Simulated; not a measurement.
Base system: Ga2Pt (space group Fm-3m, No. 225; a = 5.9216 Å; relaxed with 0.1 eV smearing). Axes: x, y, z lie along the cube axes.

The change: the cell is stretched by 2.26 % along x with no lateral relaxation, atoms relaxed at fixed cell.

Levels (PAW): PBEsol (420 eV, spin-orbit coupling left out); PBEsol+SOC (420 eV, noncollinear with spin-orbit coupling).

The geometry is relaxed with PBEsol.

```
Property           Result
---------------  --------
PBEsol pressure  -2.8 GPa
```

Predict the pressure from PBEsol+SOC.

The pressure falls by 0.4 GPa to -3.2 GPa.

Single points use the geometry relaxed with PBEsol. The spin-orbit shifts are approximate. The cells carry an imposed strain or load. No phonon test of stability was made. The runs without spin-orbit coupling are not spin-polarised.
